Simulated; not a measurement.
Reference: TaS2 (P-3m1), PBEsol+D3BJ, rigid bands (plane waves, PAW, scalar-relativistic); axes and stresses refer to this cell.

```
CELL_PARAMETERS angstrom
      3.27416     0.00000     0.00000
     -1.63708     2.83551     0.00000
      0.00000     0.00000     5.59218
ATOMIC_POSITIONS crystal
  Ta 0.00000 0.00000 0.00000
  S  0.66667 0.33333 0.72264
  S  0.33333 0.66667 0.27736
```

The root-mean-square Fermi velocity comes out as 6.4 ×10⁵ m/s. The density of states at the Fermi level per atom comes out as 0.43 states/eV and the drude plasma energy comes out as 5.0 eV.

### Question
Change: functional PBE (D3BJ kept), cell relaxed with it. What happens to root-mean-square Fermi velocity, density of states at the Fermi level per atom, Drude plasma energy?

### Answer
root-mean-square Fermi velocity shrinks to 5.7 ×10⁵ m/s; density of states at the Fermi level per atom increases to 0.50 states/eV; Drude plasma energy drops to 4.6 eV.

Metals at this level, in the undistorted 1T cell: the charge-density wave that real 1T-TaS2 has at room temperature, which changes the states at the Fermi level, is left out. Values at 300 K, both spins, means over directions. Spin-orbit coupling is left out unless a row names it. 

PBEsol with a dispersion correction tends to overbind, so the cell can be several per cent short, in bad cases over ten: TaS2 (P-3m1).
